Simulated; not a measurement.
# What isotropic strain −1.80 % does to TlBiS2

Base system: TlBiS2 (space group R-3m, No. 166; a = 4.157 Å, c = 22.334 Å (hexagonal axes)).

Perturbation: every lattice vector is shortened by 1.80 %; the atoms relax in the strained cell.

Method: Kohn–Sham DFT with the PBE functional, run with PAW and 420 eV plane waves, spin-orbit coupling left out. Settings: 9×9×9 k-points, 0.05 eV Fermi–Dirac smearing.

| quantity | base | changed | shift |
|---|---|---|---|
| volume per atom | 27.86 Å³ | 26.38 Å³ | -1.48 Å³ |
| space group | R-3m (No. 166) | R-3m (No. 166) | – |
| energy relative to the base (free energy F) | 0 meV/atom | +11 meV/atom | +11 meV/atom |
| band gap | 0.50 eV | 0.32 eV | -0.174 eV |
| gap character | direct at Γ | direct at Γ | – |
| mean gap deformation potential ΔEg/Δln V | – | +3.2 eV | – |
| width of the top valence band | 1.72 eV | 2.11 eV | +0.384 eV |
| electron mass | 0.21 mₑ along c, 0.15 mₑ across (at Γ) | 0.13 mₑ along c, 0.15 mₑ across (at Γ) | – |
| hole mass | 0.25 mₑ along c, 0.23 mₑ across (at Γ) | 0.14 mₑ along c, 0.17 mₑ across (at Γ) | – |
| valence-band top at Γ (three highest levels, from the VBM) | 0.00, -1.44, -1.44 eV | 0.00, -1.73, -1.73 eV | – |
| largest internal atomic displacement | – | 0.038 Å | – |

Spin-orbit coupling, missing from the scalar runs, can matter with Bi and Tl. Effective masses come from finite differences of ±0.01 Å⁻¹. Whether these cells are dynamically stable was not tested.
